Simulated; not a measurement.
## KVF₃ in the cubic perovskite structure (space group Pm-3m, No. 221; ferromagnetic)

```xyz
5
Lattice="4.1436 0.0000 0.0000 0.0000 4.1436 0.0000 0.0000 0.0000 4.1436" Properties=species:S:1:pos:R:3 pbc="T T T"
K      0.0000     0.0000     0.0000
V      2.0718     2.0718     2.0718
F      0.0000     2.0718     2.0718
F      2.0718     0.0000     2.0718
F      2.0718     2.0718     0.0000
```

Calculations: DFT with PBEsol+U (U_eff on d states: V 3.25 eV), PAW potentials and a 420 eV plane-wave cutoff, no spin-orbit coupling. k-mesh 8×8×8 (Γ-centred); smearing 0.05 eV (Fermi–Dirac).

```yaml
volume_per_atom: 14.23 Å³
density: 3.43 g/cm³
band_gap: 2.16 eV, indirect, R → Γ
electron_mass: 0.52 mₑ
magnetic_state: ferromagnetic
total_energy: -1361.263 eV/atom (σ→0; compares only within this code and set-up)
```

The magnetic state is the one reached from the starting moments; the real material's order can differ, and small cells can't hold many antiferromagnetic ones. Effective masses come from finite differences of ±0.01 Å⁻¹. Whether these cells are dynamically stable was not tested. Many cubic perovskites are stable only at high temperature; tilts and polar distortions were not tested. The U values are a database's picks, fitted on other projectors than the ortho-atomic ones used here.
